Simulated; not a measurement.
The parent structure is MgSe in the rock salt structure (space group Fm-3m, No. 225; a = 5.508 Å). Axes: x, y, z lie along the cube axes.

Method: PBE (PAW; 420 eV plane waves; scalar-relativistic without spin-orbit coupling), earlier PAW set.

A first run, uniaxial strain ε_zz = +0.85 %, gives secant values C11 ≈ 110 GPa and C12 ≈ 33 GPa from its stress. A second run applies biaxial strain +1.48 %, plane normal [001], relaxed out of plane.

What does linear elasticity predict for −ε⊥/ε∥ in the second run, and what does the run give?

Linear elasticity: 2 C12/C11 = 0.60. The run gives 0.58; any difference comes from nonlinear terms at these strains and numerical noise.

No phonon test of stability was made.
